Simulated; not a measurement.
## Σ25 (001) twist, annealed from start 2, in Si (diamond structure)

Prepared with modified Tersoff potential of Kumagai et al. (Si.tersoff.mod) in LAMMPS: 40 ps at 1250 K, cooling over 40 ps and minimisation with the cell free along the normal, at the potential's lattice parameter; then scaled to the PBE one. Geometry as solved with PBE, support functions at accuracy medium on the grid of 420 eV (unnamed code).

Geometry partly relaxed: the largest remaining force component is 0.069 eV/Å.

```xyz
524
Lattice="19.34 0.00 0.00 0.00 19.34 0.00 0.00 0.00 28.67" Properties=species:S:1:pos:R:3 pbc="T T T"
Si    16.38     0.74     2.41
Si     0.23     5.02     0.96
Si     0.73     0.39     1.41
Si    18.01     1.87     3.74
Si     9.99     2.85    29.34
Si    16.48     4.65    27.38
Si    17.61     6.12    28.93
Si     0.19     9.73    29.38
Si    11.15     1.41     2.21
Si    12.58     2.65     3.65
Si    14.02     3.86     2.16
Si    15.66     4.87     3.65
Si    16.89     6.58     2.50
Si    18.81     7.23     3.80
Si    18.13     1.65    25.32
Si     1.64     2.53    29.76
Si     7.32     5.90     1.09
Si    10.86     8.69     1.52
Si    12.69    10.18     1.16
Si    16.83    12.52    29.37
Si     0.28    15.20     0.77
Si     5.37     2.14     2.45
Si     7.17     3.22     3.62
Si     8.73     4.33     2.18
Si    10.19     5.54     3.68
Si    11.77     6.77     2.45
Si    13.43     7.83     3.80
Si    15.38     8.47     2.52
Si    16.64    10.13     3.66
Si    18.17    11.19     2.13
Si     0.28    12.49     3.57
Si     1.99     6.57     1.50
Si     5.47     9.34     1.11
Si     8.63    11.76     1.61
Si    11.38    13.37     1.53
Si    14.59    15.89     1.05
Si    17.88    18.80     1.16
Si     0.17     3.41     2.68
Si     1.70     4.08     4.30
Si     3.15     5.32     3.04
Si     4.97     6.46     3.93
Si     6.44     7.63     2.46
Si     7.94     8.77     3.91
Si     9.63    10.07     2.91
Si    11.17    11.02     4.32
Si    12.67    11.92     2.80
Si    14.32    13.21     3.81
Si    15.78    14.21     2.21
Si    17.24    15.53     3.63
Si    18.69    16.82     2.27
Si     1.01    17.90     3.66
Si     4.68     8.60    27.69
Si     7.31    14.86     1.16
Si     9.09    16.42     1.50
Si    12.82     0.14     1.04
Si     1.08     8.43     2.48
Si     2.68     9.60     3.75
Si     4.14    10.90     2.29
Si     5.60    11.90     3.87
Si     7.26    13.16     2.83
Si     8.80    14.06     4.30
Si    10.32    15.01     2.86
Si    11.99    16.40     3.79
Si    13.54    17.60     2.36
Si    15.00    18.75     3.81
Si     5.48     1.43    28.88
Si     7.31    19.25    28.91
Si     1.72    13.82     2.18
Si     3.26    14.92     3.69
Si     4.60    16.50     2.53
Si     6.48    17.23     3.78
Si     8.06    18.35     2.35
Si     9.62     0.22     3.63
Si     3.05    18.32     2.48
Si     4.05     0.75     3.78
Si    13.76     1.04     5.03
Si    15.30     2.15     6.45
Si    16.84     3.38     5.12
Si    18.33     4.49     6.63
Si    16.50     0.51     7.71
Si    18.05     1.61     9.09
Si     8.37     1.70     5.02
Si     9.87     2.86     6.44
Si    11.38     4.06     5.09
Si    12.93     5.17     6.50
Si    14.54     6.30     5.19
Si    16.13     7.52     6.53
Si    17.71     8.73     5.22
Si    19.25     9.88     6.55
Si    11.05     1.34     7.82
Si    12.56     2.46     9.24
Si    14.08     3.64     7.85
Si    15.57     4.87     9.21
Si    17.22     6.03     7.99
Si    18.85     7.16     9.34
Si    19.22     0.18     5.02
Si     1.39     1.23     6.56
Si     2.96     2.33     5.23
Si     4.55     3.57     6.50
Si     6.10     4.76     5.13
Si     7.61     5.92     6.53
Si     9.12     7.10     5.14
Si    10.69     8.18     6.59
Si    12.36     9.31     5.33
Si    13.96    10.53     6.55
Si    15.49    11.65     5.10
Si    16.97    12.87     6.45
Si    18.47    14.02     5.00
Si     0.63    15.15     6.47
Si     5.73     2.06     7.92
Si     7.29     3.19     9.29
Si     8.77     4.37     7.88
Si    10.26     5.47     9.32
Si    11.83     6.66     7.98
Si    13.41     7.83     9.30
Si    15.02     9.01     7.99
Si    16.55    10.22     9.36
Si    18.07    11.39     7.93
Si     0.26    12.52     9.30
Si     0.52     5.74     5.37
Si     2.20     6.84     6.60
Si     3.75     8.02     5.21
Si     5.27     9.11     6.64
Si     6.76    10.30     5.25
Si     8.31    11.33     6.73
Si     9.96    12.53     5.60
Si    11.62    13.76     6.65
Si    13.14    14.82     5.14
Si    14.64    16.00     6.52
Si    16.15    17.10     5.07
Si    17.71    18.29     6.39
Si     0.26     2.86     7.85
Si     1.85     3.99     9.25
Si     3.38     5.16     7.85
Si     4.93     6.27     9.26
Si     6.45     7.47     7.90
Si     7.95     8.56     9.36
Si     9.51     9.73     7.98
Si    11.18    10.94     9.16
Si    12.80    12.10     7.88
Si    14.31    13.28     9.26
Si    15.82    14.42     7.84
Si    17.35    15.59     9.22
Si    18.85    16.73     7.80
Si     1.07    17.81     9.22
Si     1.43    11.06     5.12
Si     2.95    12.20     6.56
Si     4.41    13.42     5.18
Si     5.99    14.52     6.59
Si     7.57    15.75     5.31
Si     9.20    16.91     6.54
Si    10.74    17.99     5.06
Si    12.26    19.18     6.43
Si     1.04     8.36     7.97
Si     2.56     9.48     9.35
Si     4.11    10.66     7.98
Si     5.67    11.75     9.39
Si     7.16    12.96     7.98
Si     8.82    14.16     9.20
Si    10.39    15.34     7.87
Si    11.93    16.51     9.20
Si    13.44    17.62     7.77
Si    14.99    18.73     9.17
Si     2.11    16.38     5.15
Si     3.72    17.51     6.53
Si     5.31    18.70     5.21
Si     6.87     0.56     6.49
Si     1.78    13.69     7.94
Si     3.33    14.80     9.35
Si     4.86    16.02     7.99
Si     6.47    17.22     9.27
Si     8.01    18.41     7.92
Si     9.55     0.23     9.27
Si     2.60    19.05     7.93
Si     4.18     0.88     9.29
Si    13.77     0.91    10.54
Si    15.36     2.16    11.74
Si    16.81     3.21    10.27
Si    18.30     4.30    11.64
Si    16.47     0.55    13.01
Si    18.68     1.25    17.93
Si     8.43     1.70    10.76
Si     9.98     2.79    12.23
Si    11.39     3.94    10.69
Si    12.89     5.08    12.08
Si    14.49     6.32    10.77
Si    16.10     7.56    12.06
Si    17.71     8.69    10.75
Si    19.22     9.83    12.21
Si    11.30     1.22    13.54
Si    13.41     1.76    14.59
Si    14.22     3.55    13.26
Si    15.82     4.71    14.53
Si    17.30     5.81    13.13
Si    18.49     3.93    15.74
Si    19.19     0.03    10.48
Si     1.43     1.12    11.82
Si     3.01     2.43    10.65
Si     4.60     3.56    12.05
Si     6.11     4.69    10.64
Si     7.57     5.78    12.17
Si     9.06     6.96    10.71
Si    10.68     8.07    11.96
Si    12.19     9.35    10.60
Si    13.63    10.58    12.00
Si    15.35    11.75    10.75
Si    17.01    12.93    12.04
Si    18.52    14.09    10.66
Si     0.71    15.17    12.15
Si     5.64     1.95    13.52
Si     7.19     2.89    15.07
Si     8.68     4.23    13.67
Si    10.11     5.47    15.10
Si    11.68     6.56    13.52
Si    13.13     7.98    14.71
Si    14.82     9.09    13.41
Si    15.91    10.87    14.58
Si    18.06    11.44    13.58
Si     0.28    12.60    15.06
Si     0.71     5.54    10.64
Si     2.30     6.70    12.07
Si     3.76     7.85    10.57
Si     5.24     8.96    12.08
Si     6.88    10.18    10.74
Si     8.74    11.34    11.77
Si    10.12    12.62    10.42
Si    11.59    13.88    11.82
Si    13.15    14.94    10.48
Si    14.66    16.00    11.92
Si    16.17    17.14    10.52
Si    17.71    18.22    11.92
Si     0.07     2.67    12.89
Si     2.53     2.97    15.36
Si     1.46     4.31    13.75
Si     3.97     5.48    13.30
Si     5.90     7.04    13.32
Si     7.74     9.66    14.41
Si     9.77     9.76    13.28
Si    10.53    12.45    14.79
Si    12.47    12.27    13.28
Si    14.39    12.91    14.56
Si    15.77    14.45    13.34
Si    17.12    15.66    14.89
Si    18.76    16.66    13.45
Si     0.79     2.85    16.92
Si     1.35    11.00    10.72
Si     2.90    12.07    12.12
Si     4.48    13.26    10.75
Si     6.16    14.51    11.88
Si     7.72    15.71    10.60
Si     9.27    16.92    11.98
Si    10.76    18.03    10.56
Si    12.29    19.07    11.98
Si     1.58     8.57    13.37
Si     3.70    10.63    15.63
Si     3.54    10.11    13.33
Si     6.19    11.27    13.67
Si     7.57    12.98    12.93
Si    10.58    15.48    13.28
Si    12.22    16.40    14.86
Si    13.40    14.57    15.99
Si    13.54    17.55    13.29
Si    12.74     0.51    17.81
Si     2.20    16.34    10.73
Si     3.74    17.49    12.13
Si     5.31    18.68    10.74
Si     6.88     0.50    12.11
Si     1.88    13.62    13.59
Si     3.91    14.35    14.70
Si     5.07    15.95    13.41
Si     6.68    17.11    14.77
Si     8.19    18.40    13.48
Si     9.83    19.37    15.03
Si     2.39    18.97    13.44
Si     3.73     1.08    14.68
Si    13.26     2.61    16.75
Si    15.69     5.73    16.68
Si    17.50     6.86    17.92
Si    11.59     9.74    15.00
Si    13.17    11.18    16.10
Si    11.38     4.22    16.77
Si    12.32     5.97    18.07
Si    13.87     7.29    16.83
Si    14.69     9.20    17.98
Si    16.47    10.28    16.76
Si    17.08    12.33    17.87
Si     0.83     7.68    15.48
Si     3.90     4.85    15.61
Si     6.68     7.85    15.42
Si     8.81    11.17    15.84
Si     9.82    14.89    16.96
Si    14.86    19.07    14.48
Si     5.79     3.91    16.70
Si     7.04     5.31    18.07
Si     8.38     6.65    16.59
Si     9.24     8.21    18.15
Si    10.37     9.88    17.01
Si    11.45    11.49    18.33
Si    11.65    13.20    16.71
Si    14.29    15.16    18.11
Si    16.40    17.79    15.92
Si    19.17     5.82    14.55
Si     5.19    12.45    15.43
Si     7.51    15.13    15.97
Si     8.98    14.18    14.36
Si    18.42    19.19    15.97
Si    16.85     2.47    19.12
Si     1.51     4.67    18.20
Si     2.46     6.32    16.78
Si     3.81     7.63    18.16
Si     5.07     9.05    16.78
Si     6.13    10.61    18.20
Si     7.08    12.34    16.91
Si     8.33    13.71    18.37
Si     8.69    17.18    16.52
Si    10.63    16.87    18.14
Si    11.51    18.21    16.37
Si    14.40    18.75    19.20
Si    16.49     2.84    15.75
Si    15.74    17.13    18.10
Si     0.82    17.86    14.93
Si     1.64    16.62    16.83
Si    18.45     8.73    16.84
Si     0.63     9.96    18.16
Si     1.70    11.44    16.66
Si     2.84    13.04    18.05
Si     3.47    15.03    16.88
Si     5.23    16.10    18.06
Si     5.86    18.03    16.83
Si     7.54    19.26    18.00
Si     8.58     1.46    16.46
Si     9.86     2.86    17.96
Si    17.97     4.12    20.52
Si    18.20    14.01    16.43
Si    19.31    15.39    18.02
Si    15.15     3.68    17.88
Si     2.42    18.41    18.15
Si     4.05     0.29    16.88
Si    18.01     1.59    14.43
Si     4.69     2.25    18.09
Si    13.79     4.82    19.48
Si    14.94     6.43    20.77
Si    16.10     8.00    19.46
Si    17.33     9.56    20.78
Si    16.50     5.25    22.00
Si    17.65     6.75    23.45
Si     8.47     4.05    19.44
Si     9.66     5.55    20.81
Si    10.82     7.11    19.47
Si    11.97     8.70    20.79
Si    13.18    10.32    19.46
Si    14.35    11.91    20.75
Si    15.49    13.43    19.29
Si    11.18     4.38    22.18
Si    12.41     5.87    23.53
Si    13.47     7.55    22.21
Si    14.67     9.11    23.53
Si    15.83    10.71    22.19
Si    17.01    12.20    23.63
Si     0.77     0.18    19.44
Si     1.81     1.77    20.83
Si     3.05     3.36    19.48
Si     4.27     4.85    20.83
Si     5.41     6.41    19.44
Si     6.51     7.90    20.89
Si     7.68     9.42    19.52
Si     8.77    10.91    21.00
Si     9.88    12.53    19.73
Si    11.17    14.16    20.86
Si    12.34    15.71    19.42
Si    13.41    17.30    20.81
Si    15.65     0.91    20.51
Si    16.65    14.90    20.77
Si     5.79     3.68    22.23
Si     7.01     5.19    23.59
Si     8.12     6.70    22.17
Si     9.31     8.15    23.60
Si    10.43     9.75    22.23
Si    11.68    11.34    23.44
Si    12.81    13.01    22.17
Si    13.99    14.58    23.52
Si    15.09    16.11    22.09
Si    19.10     5.74    19.31
Si     1.00     7.19    20.77
Si     2.20     8.76    19.46
Si     3.34    10.28    20.84
Si     4.45    11.82    19.39
Si     5.60    13.33    20.82
Si     6.75    14.96    19.53
Si     7.95    16.53    20.82
Si     9.08    18.08    19.45
Si    10.29     0.22    20.87
Si    11.34     1.64    19.35
Si    12.57     3.21    20.68
Si     0.09     3.00    21.98
Si     1.38     4.41    23.39
Si     2.60     5.98    22.10
Si     3.74     7.48    23.57
Si     4.87     9.05    22.18
Si     6.01    10.53    23.60
Si     7.12    12.12    22.20
Si     8.34    13.77    23.38
Si     9.57    15.39    22.14
Si    10.76    16.90    23.57
Si    11.89    18.44    22.20
Si    13.15     0.62    23.52
Si    14.17     2.08    21.95
Si    16.25    17.63    23.53
Si    18.49    11.20    19.47
Si     0.30    12.63    20.90
Si     1.38    14.18    19.52
Si     2.57    15.70    20.91
Si     3.83    17.21    19.59
Si     4.95    18.80    20.89
Si     6.14     1.07    19.56
Si     7.36     2.55    20.90
Si    18.84     8.36    22.18
Si     0.65     9.87    23.61
Si     1.81    11.40    22.24
Si     2.96    12.87    23.66
Si     4.08    14.45    22.26
Si     5.26    16.03    23.56
Si     6.47    17.64    22.28
Si     7.70    19.14    23.63
Si     8.86     1.39    22.31
Si    10.12     2.89    23.65
Si    17.69    16.50    19.38
Si    18.85    18.05    20.81
Si    18.12    13.75    22.25
Si    19.32    15.23    23.63
Si     1.01    16.87    22.27
Si     2.09    18.45    23.72
Si     3.33     0.54    22.22
Si    17.17    19.25    22.04
Si     4.65     2.02    23.47
Si    14.03     4.65    24.82
Si    15.13     6.22    26.20
Si    16.19     7.93    24.93
Si    17.27     9.47    26.43
Si    15.57     3.48    23.22
Si    18.41     3.83    26.25
Si     8.60     4.08    24.99
Si     9.81     5.49    26.49
Si    10.90     7.01    25.01
Si    12.13     8.58    26.33
Si    13.20    10.24    24.97
Si    14.38    11.87    26.27
Si    15.54    13.44    24.97
Si    11.38     4.28    27.93
Si    12.81     5.56    29.37
Si    13.68     7.30    27.80
Si    14.62     9.13    29.05
Si    15.81    10.81    27.86
Si     0.70     0.22    25.46
Si     2.13     1.84    26.45
Si     2.94     3.09    24.61
Si     4.17     4.54    25.90
Si     5.38     6.29    24.87
Si     6.49     7.78    26.35
Si     7.62     9.29    24.83
Si     8.88    11.00    25.78
Si    10.01    12.58    24.50
Si    11.21    14.08    25.81
Si    12.44    15.81    24.82
Si    13.59    17.34    26.31
Si    14.74    18.86    24.89
Si    16.70    14.97    26.42
Si     5.61     3.39    27.44
Si     8.19     6.76    27.71
Si     9.12     8.71    28.56
Si    10.43    10.01    27.18
Si    11.47    11.65    28.50
Si    12.73    13.15    27.29
Si    12.66    14.87    28.94
Si    15.44    16.58    27.62
Si    19.18     5.54    24.79
Si     0.88     7.10    26.22
Si     2.16     8.63    24.95
Si     3.25    10.07    26.48
Si     4.44    11.62    25.04
Si     5.67    13.18    26.27
Si     6.80    14.82    24.89
Si     8.01    16.33    26.24
Si     9.23    17.99    25.02
Si    10.42     0.23    26.40
Si    11.68     1.73    25.03
Si    12.97     3.21    26.42
Si    17.58     2.00    23.13
Si     1.02     3.66    27.64
Si     2.38     5.49    27.04
Si     5.27     5.01    29.05
Si     3.68     6.65    28.54
Si     7.40    10.30    28.96
Si     7.39    11.96    27.27
Si     8.63    13.44    28.54
Si     9.71    15.07    27.24
Si    10.93    16.48    28.61
Si    11.97    18.41    27.72
Si    14.67     1.82     1.06
Si    15.07     2.59    27.53
Si    16.17     0.81    26.35
Si    18.49    11.01    25.08
Si     0.30    12.51    26.56
Si     1.46    14.01    25.07
Si     2.74    15.45    26.41
Si     3.71    17.14    24.97
Si     4.98    18.66    26.24
Si     6.16     0.95    24.97
Si     7.42     2.52    26.28
Si    18.63     8.07    27.82
Si     1.69    11.14    27.98
Si     3.05    12.50     0.73
Si     4.19    14.16    27.86
Si     5.36    15.84    29.05
Si     6.45    17.45    27.64
Si     8.85     1.37    27.80
Si    17.83    16.44    24.94
Si    18.99    17.73    26.54
Si    18.20    13.84    27.96
Si     1.30    16.59    27.85
Si     2.27    18.42    28.94
Si     3.63     0.52    27.74
Si    17.03    18.37    27.70
Si     3.79     3.63     1.65
```
